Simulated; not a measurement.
Step 3 of the relaxation of Co interstitial in beta Si3N4, charge −1: positions (Å) and forces (eV/Å). Method: PBE, PAW (plane waves to 420 eV). 2×2×2 shifted k-points, no spin polarisation. The relaxation began from the geometry relaxed at the charge before, with small random moves. Other starts of this defect can end lower.

```
85
Lattice="7.6637 0.0000 0.0000 0.0000 13.2739 0.0000 0.0000 0.0000 8.7798" Properties=species:S:1:pos:R:3:forces:R:3 pbc="T T T"
Si     0.2252     2.6505     0.7316    0.0887    0.2388    0.1494
Si     1.3935     5.4611     0.7232   -0.1381   -0.0279    0.0539
Si     1.6021     8.1723     2.1867    0.0144   -0.0904    0.0753
Si     2.1840    11.7737     0.7358   -0.1156   -0.0095    0.1901
Si     2.4517     1.1660     2.1921   -0.0147    0.1855    0.3425
Si     3.6212     3.9408     2.1884    0.0155    0.1689    0.0463
Si     4.0372     9.3581     0.7262   -0.0433   -0.0756    0.0489
Si     5.2348    12.1278     0.7401    0.1120    0.2508    0.1152
Si     5.4438     1.5217     2.1912   -0.1164   -0.0233    0.3203
Si     6.0663     5.0955     0.7219    0.1170    0.0734    0.0891
Si     6.2733     7.8023     2.1826   -0.0157   -0.1035    0.0579
Si     7.4488    10.5847     2.1882    0.2824   -0.1226    0.4779
N      0.0020     4.4011     0.7320    0.0329    0.0286   -0.0549
N     -0.0019     8.8465     2.1934   -0.0228    0.0668   -0.0384
N      1.0749     2.2483     2.2088   -0.0026   -0.2019   -0.1568
N      1.4099    11.2295     2.2142   -0.0291    0.0207   -0.0417
N      1.4199     6.4275     2.1845   -0.0050    0.0562   -0.0032
N      2.4310     0.2325     0.7359    0.2366   -0.2067   -0.0023
N      2.4476     8.6151     0.7262    0.0837    0.1018   -0.0006
N      2.8198     4.4520     0.7228   -0.0523   -0.0111   -0.0030
N      3.8416     2.2236     2.1941    0.1055   -0.1924    0.0361
N      3.8199    11.0837     0.7325   -0.0425    0.0350   -0.0004
N      4.8519     8.8178     2.1858   -0.0277    0.1024   -0.0024
N      5.2155     4.6654     2.1881   -0.0320   -0.0646    0.0342
N      5.1975    13.0723     2.2159   -0.0378   -0.0571    0.1175
N      6.2534     6.8416     0.7198   -0.0118   -0.0208    0.0415
N      6.2875     1.9563     0.7339    0.0989    0.0798   -0.0257
N      6.6376    11.0737     0.7412   -0.1339    0.0634   -0.0790
Si     0.2230     2.6975     3.6485   -0.0415    0.2049    0.1923
Si     1.3895     5.4762     3.6503   -0.0353    0.0327    0.0383
Si     1.6074     8.1621     5.1184    0.0199   -0.0329   -0.0364
Si     2.2326    11.7321     3.6578   -0.0385   -0.0477    0.1124
Si     2.4451     1.1632     5.1127    0.0278   -0.0013   -0.0063
Si     3.6181     3.9439     5.1124    0.0049    0.1686    0.0393
Si     4.0466     9.3275     3.6550    0.0043   -0.1670   -0.0048
Si     5.2242    12.1069     3.6593   -0.0515    0.0449    0.0591
Si     5.4364     1.5404     5.1142    0.0075    0.0396   -0.0664
Si     6.0601     5.1087     3.6532   -0.0068    0.0039   -0.0454
Si     6.2768     7.7964     5.1193    0.0329   -0.0493   -0.0665
Si     7.4480    10.5714     5.1192   -0.0153   -0.1679   -0.1315
N     -0.0019     4.4294     3.6537    0.0180   -0.0506    0.0443
N      0.0069     8.8395     5.1182   -0.0448    0.0502   -0.0634
N      1.0363     2.1995     5.1155   -0.0294   -0.0648    0.0192
N      1.3802    11.2790     5.1201    0.0923    0.1268    0.0259
N      1.4187     6.4255     5.1200    0.0137   -0.0060   -0.0107
N      2.3998     0.2028     3.6553    0.0151   -0.0396   -0.0970
N      2.4539     8.6034     3.6537    0.0097    0.0362    0.0113
N      2.8096     4.4650     3.6512    0.0728   -0.0936    0.0034
N      3.8297     2.2209     5.1028    0.0524   -0.0957   -0.0224
N      3.8378    11.0507     3.6700   -0.0191    0.1077    0.0049
N      4.8541     8.8040     5.1164   -0.0529    0.0891    0.0130
N      5.2102     4.6692     5.1150    0.0183   -0.0490    0.0006
N      5.2673    13.0744     5.1166   -0.0062   -0.0801   -0.0149
N      6.2493     6.8439     3.6493   -0.0149    0.0592    0.0188
N      6.2919     1.9895     3.6523   -0.1064   -0.0990   -0.0647
N      6.6317    11.0690     3.6561    0.0329    0.0804   -0.0503
Si     0.2147     2.6884     6.5781   -0.0567    0.1689   -0.1815
Si     1.3951     5.4692     6.5871   -0.0306    0.0821   -0.0583
Si     1.5988     8.1808     8.0443   -0.0828   -0.1267   -0.0241
Si     2.2256    11.7438     6.5831    0.1200    0.0714   -0.4061
Si     2.4338     1.1458     8.0413   -0.0139    0.1217   -0.3738
Si     3.6262     3.9197     8.0429    0.0021    0.0033   -0.0544
Si     4.0475     9.3336     6.5813   -0.0368   -0.1742   -0.0678
Si     5.2221    12.1056     6.5733    0.0320   -0.1715   -0.3100
Si     5.4747     1.4971     8.0339   -0.0886    0.3085   -0.2650
Si     6.0617     5.1000     6.5827    0.0534    0.0678   -0.0616
Si     6.2749     7.8136     8.0440    0.1014   -0.0291   -0.0284
Si     7.4403    10.6235     8.0340   -0.0702    0.2720   -0.1814
N      0.0054     4.4242     6.5777   -0.0624    0.0013    0.0056
N     -0.0004     8.8734     8.0331   -0.0495   -0.0656    0.0902
N      1.0374     2.2115     8.0323    0.3192    0.0698   -0.0172
N      1.3890    11.2984     8.0319    0.1439   -0.1228    0.1052
N      1.4144     6.4319     8.0482    0.0105    0.0611   -0.0551
N      2.4624     0.2012     6.5610   -0.0677   -0.0065    0.0977
N      2.4521     8.6063     6.5802    0.0825    0.0927   -0.0141
N      2.8149     4.4543     6.5814    0.0314   -0.0705   -0.0195
N      3.8459     2.1954     8.0396    0.0817   -0.0752   -0.0078
N      3.8275    11.0517     6.5757    0.0245    0.1760   -0.0267
N      4.8469     8.8207     8.0481    0.0489    0.0515    0.0082
N      5.2159     4.6568     8.0437   -0.0247   -0.0530   -0.0283
N      5.2601    13.0462     8.0280   -0.0735    0.0566    0.0335
N      6.2469     6.8439     6.5846   -0.0064   -0.0394    0.0106
N      6.2586     2.0454     6.5603   -0.0299   -0.1500    0.0602
N      6.5953    11.0242     6.5572   -0.0785    0.0645   -0.0744
Co    -0.0656    -0.1049     0.0262   -0.5854   -0.8489    0.1545
```

The cell's energy here lies 1.45 eV above the relaxed end, reached after 18 steps.
